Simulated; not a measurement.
Starting geometry of a relaxation of a model of amorphous Si32O32, as a machine-learned potential (CHGNet) left it. It is a model cell: composition and starting density were chosen by hand, and all elements were melted together. Formal charges leave 64 electrons over.

```
CELL_PARAMETERS angstrom
     10.26614     0.00000     0.00000
      0.00000    10.26614     0.00000
      0.00000     0.00000    10.26614
ATOMIC_POSITIONS crystal
  Si 0.39430 0.50230 0.84204
  Si 0.58089 0.61733 0.39795
  Si 0.59321 0.07983 0.23886
  Si 0.09476 0.41868 0.00055
  Si 0.47462 0.88512 0.26250
  Si 0.68492 0.51084 0.74022
  Si 0.32977 0.15845 0.52952
  Si 0.87904 0.28144 0.48184
  Si 0.22158 0.81967 0.84824
  Si 0.74602 0.18838 0.02121
  Si 0.97022 0.43428 0.73916
  Si 0.20579 0.26814 0.12599
  Si 0.67359 0.00877 0.59932
  Si 0.62777 0.82128 0.93870
  Si 0.05806 0.64214 0.69338
  Si 0.11670 0.36378 0.31895
  Si 0.90178 0.02205 0.63461
  Si 0.87015 0.45125 0.00290
  Si 0.36996 0.84201 0.58735
  Si 0.58640 0.79637 0.56543
  Si 0.71259 0.73263 0.73804
  Si 0.28412 0.23663 0.73889
  Si 0.52918 0.09760 0.84877
  Si 0.57062 0.30661 0.40880
  Si 0.15295 0.58303 0.14482
  Si 0.04477 0.07029 0.80815
  Si 0.46017 0.61719 0.11652
  Si 0.17851 0.96452 0.31325
  Si 0.90702 0.79044 0.61639
  Si 0.03774 0.11497 0.10855
  Si 0.89575 0.73469 0.11253
  Si 0.81964 0.75289 0.32753
  O  0.89513 0.37917 0.60727
  O  0.96130 0.34099 0.35947
  O  0.60487 0.19689 0.94864
  O  0.72377 0.28096 0.44702
  O  0.35180 0.00130 0.56492
  O  0.99018 0.07539 0.95855
  O  0.38095 0.15317 0.83701
  O  0.31186 0.39200 0.75782
  O  0.60471 0.10281 0.70873
  O  0.54518 0.23293 0.26909
  O  0.30094 0.63762 0.12264
  O  0.78103 0.33710 0.06985
  O  0.53960 0.46186 0.39901
  O  0.73550 0.61656 0.35196
  O  0.05559 0.70813 0.13006
  O  0.13698 0.52360 0.29639
  O  0.73058 0.09703 0.15137
  O  0.11405 0.70319 0.83538
  O  0.31749 0.90791 0.24919
  O  0.82895 0.59327 0.05844
  O  0.93366 0.13665 0.51839
  O  0.55372 0.46942 0.82209
  O  0.51886 0.72177 0.01088
  O  0.33821 0.80289 0.74119
  O  0.15182 0.95456 0.80465
  O  0.12993 0.20305 0.77712
  O  0.91753 0.77215 0.45162
  O  0.82125 0.45340 0.84045
  O  0.49886 0.68434 0.26734
  O  0.53363 0.94849 0.90255
  O  0.47254 0.23789 0.51290
  O  0.08192 0.98118 0.18147
```

Method: PBE, scalar-relativistic without spin-orbit coupling (plane waves to 420 eV, PAW). Sampling: the zone centre alone; Fermi-Dirac width 0.02 eV; no spin polarisation. The cell may change its volume and shape.

Neighbours within Si-Si 2.60 Å, Si-O 2.06 Å, O-O 1.58 Å count as bonded. Two cations that share two anions don't count as bonded, nor two that share one unless they lie closer than Si-Si 2.38 Å.

**Question.** What does the relaxation do?

**Answer.** The energy falls by 237 meV/atom in 51 steps, and the largest force component goes from 1.69 to 0.029 eV/Å. The run converged. The volume changes by -8.6 %, to 988.7 Å³ (the energy change holds a step of up to some meV/atom where a fresh plane-wave basis is taken at the new cell). Stress components of up to 0.1 GPa stay. Mean coordination at one set of cut-offs (Si counts both Si and O neighbours): Si 3.28 to 3.56, O 2.03 to 2.06. A later run seeded with moments lost them.

**Question.** Which 6 atoms move most, and how (Å, apart from the cell's own change and a common shift)?

**Answer.** 
```json
[
 {"atom": "O35", "dx": "0.96", "dy": "-1.16", "dz": "0.58"},
 {"atom": "Si28", "dx": "0.67", "dy": "-1.02", "dz": "-0.87"},
 {"atom": "Si20", "dx": "-1.22", "dy": "-0.24", "dz": "-0.78"},
 {"atom": "O57", "dx": "-0.29", "dy": "-0.40", "dz": "1.37"},
 {"atom": "O49", "dx": "0.36", "dy": "0.28", "dz": "1.33"},
 {"atom": "Si19", "dx": "-1.08", "dy": "0.60", "dz": "0.08"}
]
```
